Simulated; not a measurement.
Consider the following.

End structure of a constructed model of the (110) surface of bcc Fe, ferromagnetic, from a spin-polarised start, a pseudomorphic layer of Cr in the host's stacking (bottom of the slab: a bare face, its two planes held):

```
CELL_PARAMETERS angstrom
      2.45146     0.00000     0.00000
     -0.81715     2.31126     0.00000
      0.00000     0.00000    28.50000
ATOMIC_POSITIONS crystal
  Fe 0.50000 0.50000 0.28143
  Fe 0.00000 0.00000 0.35166
  Fe 0.50000 0.50000 0.42212
  Fe 0.00000 0.00000 0.49233
  Fe 0.50000 0.50000 0.56304
  Fe 0.00000 0.00000 0.63397
  Cr 0.50000 0.50000 0.70252
```

Set-up: 7 atoms, 12.5 Å thick at the start; mesh 16x16x1; 0.1 eV smearing; dipole correction on; 2 atoms held, the rest relaxed; held to the start's symmetry, so lower structures may exist; spin-polarised, the Cr moment started against those of Fe and nearly vanished (about -0.1 μB at the end), with about 13.4 μB a cell in all; another magnetic state of the Cr layer may lie lower; orders that need a larger cell were not tried, no spin-orbit, no U. It is one candidate, not shown to be the stable structure of the face.

Problem. What is the computed work function of the top face (PBE run with an electronic-structure code)?

Solution. 5.05 eV
